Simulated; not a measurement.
Start from NiSi$_{2}$ (space group Fm-3m, No. 225; not spin-polarised; relaxed with 0.1 eV smearing).

```yaml
crystal:
  lattice:
    - [0.00000, 2.72272, 2.72272]
    - [2.72272, 0.00000, 2.72272]
    - [2.72272, 2.72272, 0.00000]
  atoms:
    - { symbol: Ni, position: [0.00000, 0.00000, 0.00000] }
    - { symbol: Si, position: [0.25000, 0.25000, 0.25000] }
    - { symbol: Si, position: [0.75000, 0.75000, 0.75000] }
```

Cartesian axes are those of the cell as printed.

Method: PBE/PAW, no SOC, earlier PAW set.

Modification: biaxial strain −0.86 %, plane normal [111], relaxed out of plane (Cartesian); in-plane vectors clamped, the third vector and the atoms free.

### Question
How does this affect the out-of-plane strain and in-plane stress?

### Answer
The out-of-plane strain comes out as +0.70 %; the mean in-plane stress (compression positive) comes out as +2.3 GPa.

Stability against distortions was not tested. Seeded moments were not kept for the base. All final runs are without spin polarisation.
